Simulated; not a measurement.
```
CELL_PARAMETERS angstrom
      4.67978     0.00000     0.00000
      0.00000     6.61629     0.00000
      0.00000     0.00000    32.92619
ATOMIC_POSITIONS crystal
  Cd 0.00000 0.99822 0.99989
  Te 0.50000 0.24788 0.99986
  Cd 0.50000 0.49749 0.07100
  Te 0.00000 0.74760 0.07092
  Cd 0.00000 0.99731 0.14208
  Te 0.50000 0.24737 0.14208
  Cd 0.50000 0.49728 0.21319
  Te 0.00000 0.74738 0.21319
  Cd 0.00000 0.99731 0.28430
  Te 0.50000 0.24737 0.28430
  Cd 0.50000 0.49749 0.35538
  Te 0.00000 0.74760 0.35546
  Cd 0.00000 0.99822 0.42649
  Te 0.50000 0.24788 0.42652
  Hg 0.50000 0.50020 0.49780
  Te 0.00000 0.75211 0.49814
  Hg 0.00000 0.00185 0.56966
  Te 0.50000 0.25350 0.56977
  Hg 0.50000 0.50198 0.64140
  Te 0.00000 0.75410 0.64147
  Hg 0.00000 0.00193 0.71319
  Te 0.50000 0.25421 0.71319
  Hg 0.50000 0.50198 0.78498
  Te 0.00000 0.75410 0.78492
  Hg 0.00000 0.00185 0.85673
  Te 0.50000 0.25350 0.85661
  Hg 0.50000 0.50020 0.92858
  Te 0.00000 0.75211 0.92824
```

Values marked by level come from PBE (plane waves to 420 eV, PAW); r2SCAN (plane waves to 500 eV, PAW). Geometries and values that name no level are of the first. Scalar-relativistic, without spin–orbit coupling; with elements this heavy it can move edges by tenths of an eV. Its k-point mesh 7×5×1, Fermi–Dirac width 0.01 eV.

Question: This cell holds two materials in layers. Name them, and give its gap.

Answer: A (110) superlattice of 7 layers of CdTe and 7 of HgTe (both in the zinc blende type), in-plane lattice that of CdTe; the cell holds Cd7Te14Hg7.
```
Item                                                                           Value
---------------------------------------------------------------------  -------------
PBE gap of the superlattice over the mesh and listed points off it     under 0.05 eV
r2SCAN gap of the superlattice over the mesh and listed points off it  under 0.05 eV
```
